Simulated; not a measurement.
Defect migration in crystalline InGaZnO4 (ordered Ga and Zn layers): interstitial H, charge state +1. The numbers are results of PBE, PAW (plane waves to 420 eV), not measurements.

189-site cell at the relaxed PBE lattice, one k-point at (0.167, 0.250, 0.250), smearing 0.01 eV, spin-restricted, no finite-size correction. Energies are static. The charge state is imposed; whether it is stable for some Fermi level was not computed. Sites that were not tried may lie lower.

Barriers: single points on a 2×2×2 k-point mesh shifted by half a step along c at the bands' geometries.

A. several atoms move together, H the farthest; the atom moves 1.08 Å along (-0.32, 0.00, 0.00) of the unit cell; the moving atom starts with neighbours O at 0.98 Å and ends with O at 0.98 Å; saddle order not checked.
B. H moves alone to another site; the atom moves 1.38 Å along (0.00, 0.41, 0.00) of the unit cell; the moving atom starts with neighbours Ga at 2.09; O at 1.00, O at 1.63 Å and ends with Ga at 2.10; O at 1.00, O at 1.64 Å; the start lies 0.11 eV above the lowest site run; saddle order not checked, on a symmetry element.

A band can be held on a symmetry element, so unchecked saddle points there may be too high.

Q: Put the candidates in order of forward barrier, lowest first, for PBE, PAW.

A: B (0.14 eV), A (0.59 eV)
